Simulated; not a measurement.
Starting geometry of a relaxation of a model of amorphous Al$_{28}$O$_{43}$Zn, as a machine-learned potential (CHGNet) left it. It is a model cell: composition and starting density were chosen by hand, and all elements were melted together.

```yaml
crystal:
  lattice:
    - [9.24187, 0.00000, 0.00000]
    - [0.00000, 9.24187, 0.00000]
    - [0.00000, 0.00000, 9.24187]
  atoms:
    - { symbol: Al, position: [0.06396, 0.99166, 0.29625] }
    - { symbol: Al, position: [0.33959, 0.36401, 0.92069] }
    - { symbol: Al, position: [0.53499, 0.10735, 0.28981] }
    - { symbol: Al, position: [0.45331, 0.66654, 0.88953] }
    - { symbol: Al, position: [0.53425, 0.13225, 0.95046] }
    - { symbol: Al, position: [0.76157, 0.12888, 0.52049] }
    - { symbol: Al, position: [0.34633, 0.82189, 0.42585] }
    - { symbol: Al, position: [0.48869, 0.47666, 0.38067] }
    - { symbol: Al, position: [0.90730, 0.37456, 0.60357] }
    - { symbol: Al, position: [0.80757, 0.34331, 0.25690] }
    - { symbol: Al, position: [0.00085, 0.93156, 0.94221] }
    - { symbol: Al, position: [0.17438, 0.16114, 0.04535] }
    - { symbol: Al, position: [0.86028, 0.81659, 0.52378] }
    - { symbol: Al, position: [0.41472, 0.10446, 0.65002] }
    - { symbol: Al, position: [0.24385, 0.25975, 0.38126] }
    - { symbol: Al, position: [0.67684, 0.90857, 0.78320] }
    - { symbol: Al, position: [0.23015, 0.79443, 0.10739] }
    - { symbol: Al, position: [0.53014, 0.78799, 0.21246] }
    - { symbol: Al, position: [0.77132, 0.00445, 0.13713] }
    - { symbol: Al, position: [0.04039, 0.52438, 0.05789] }
    - { symbol: Al, position: [0.95541, 0.59517, 0.79945] }
    - { symbol: Al, position: [0.57341, 0.35114, 0.71561] }
    - { symbol: Al, position: [0.05745, 0.07933, 0.62670] }
    - { symbol: Al, position: [0.12535, 0.61529, 0.36390] }
    - { symbol: Al, position: [0.22348, 0.81114, 0.68813] }
    - { symbol: Al, position: [0.66675, 0.62387, 0.63028] }
    - { symbol: Al, position: [0.85759, 0.25924, 0.92767] }
    - { symbol: Al, position: [0.78991, 0.63639, 0.29319] }
    - { symbol: O, position: [0.90873, 0.44874, 0.92059] }
    - { symbol: O, position: [0.36761, 0.19979, 0.01608] }
    - { symbol: O, position: [0.01864, 0.14418, 0.92904] }
    - { symbol: O, position: [0.18953, 0.95498, 0.01245] }
    - { symbol: O, position: [0.14715, 0.16318, 0.24528] }
    - { symbol: O, position: [0.21912, 0.44622, 0.41127] }
    - { symbol: O, position: [0.95246, 0.94828, 0.15217] }
    - { symbol: O, position: [0.86709, 0.29816, 0.43376] }
    - { symbol: O, position: [0.70061, 0.70627, 0.46159] }
    - { symbol: O, position: [0.71496, 0.77930, 0.18158] }
    - { symbol: O, position: [0.28968, 0.66936, 0.79247] }
    - { symbol: O, position: [0.58011, 0.04219, 0.10879] }
    - { symbol: O, position: [0.08158, 0.92667, 0.74225] }
    - { symbol: O, position: [0.21887, 0.16013, 0.54771] }
    - { symbol: O, position: [0.95409, 0.69956, 0.39223] }
    - { symbol: O, position: [0.47319, 0.93260, 0.33349] }
    - { symbol: O, position: [0.85336, 0.71039, 0.68904] }
    - { symbol: O, position: [0.43369, 0.27301, 0.32990] }
    - { symbol: O, position: [0.50969, 0.01258, 0.80551] }
    - { symbol: O, position: [0.43491, 0.66053, 0.33219] }
    - { symbol: O, position: [0.38072, 0.28280, 0.74443] }
    - { symbol: O, position: [0.74707, 0.95570, 0.61073] }
    - { symbol: O, position: [0.74265, 0.44980, 0.67058] }
    - { symbol: O, position: [0.66598, 0.24980, 0.86792] }
    - { symbol: O, position: [0.91379, 0.49863, 0.20648] }
    - { symbol: O, position: [0.02372, 0.70466, 0.94499] }
    - { symbol: O, position: [0.71981, 0.08577, 0.33475] }
    - { symbol: O, position: [0.16459, 0.62519, 0.17381] }
    - { symbol: O, position: [0.20884, 0.86802, 0.29218] }
    - { symbol: O, position: [0.04906, 0.48336, 0.66714] }
    - { symbol: O, position: [0.21321, 0.70676, 0.52044] }
    - { symbol: O, position: [0.98017, 0.98354, 0.47049] }
    - { symbol: O, position: [0.17306, 0.38202, 0.01012] }
    - { symbol: O, position: [0.48734, 0.48126, 0.90319] }
    - { symbol: O, position: [0.59235, 0.73218, 0.77636] }
    - { symbol: O, position: [0.41853, 0.75943, 0.05506] }
    - { symbol: O, position: [0.79805, 0.95084, 0.92716] }
    - { symbol: O, position: [0.35486, 0.92192, 0.59661] }
    - { symbol: O, position: [0.58065, 0.19514, 0.57830] }
    - { symbol: O, position: [0.49694, 0.49904, 0.57824] }
    - { symbol: O, position: [0.66019, 0.46931, 0.29213] }
    - { symbol: O, position: [0.90788, 0.19391, 0.67185] }
    - { symbol: O, position: [0.81154, 0.21877, 0.11287] }
    - { symbol: Zn, position: [0.26745, 0.50719, 0.62774] }
```

Level of theory: PBE, scalar-relativistic without spin-orbit coupling (plane waves to 420 eV, PAW). Sampling: the zone centre alone; Fermi-Dirac width 0.02 eV; no spin polarisation. The cell is held.

Bonds are counted up to Al-Al 2.66 Å, Al-O 2.28 Å, Al-Zn 2.67 Å, O-O 1.58 Å, O-Zn 2.26 Å, Zn-Zn 2.68 Å. Two cations that share two anions don't count as bonded, nor two that share one unless they lie closer than Al-Al 2.59 Å, Al-Zn 2.60 Å, Zn-Zn 2.61 Å.

Task: What does the relaxation do?

Result: The energy falls by 1 meV/atom in 10 steps, and the largest force component goes from 0.37 to 0.022 eV/Å. The calculation finished and met its thresholds. Stress components of up to 3.2 GPa stay. Mean coordination at one set of cut-offs (metal atoms count anions alone where O, N, F or Cl are present): Al 4.50 to 4.50, O 3.05 to 3.05, Zn 5.00 to 5.00.

Task: Which 6 atoms move most, and how (Å, apart from the cell's own change and a common shift)?

Result: 
```json
[
 {"atom": "Al24", "dx": "0.05", "dy": "0.09", "dz": "-0.03"},
 {"atom": "O57", "dx": "-0.01", "dy": "-0.08", "dz": "0.02"},
 {"atom": "Al21", "dx": "-0.06", "dy": "-0.01", "dz": "-0.01"},
 {"atom": "O39", "dx": "-0.02", "dy": "0.03", "dz": "0.05"},
 {"atom": "O34", "dx": "0.02", "dy": "0.05", "dz": "-0.03"},
 {"atom": "O42", "dx": "-0.04", "dy": "0.04", "dz": "-0.01"}
]
```
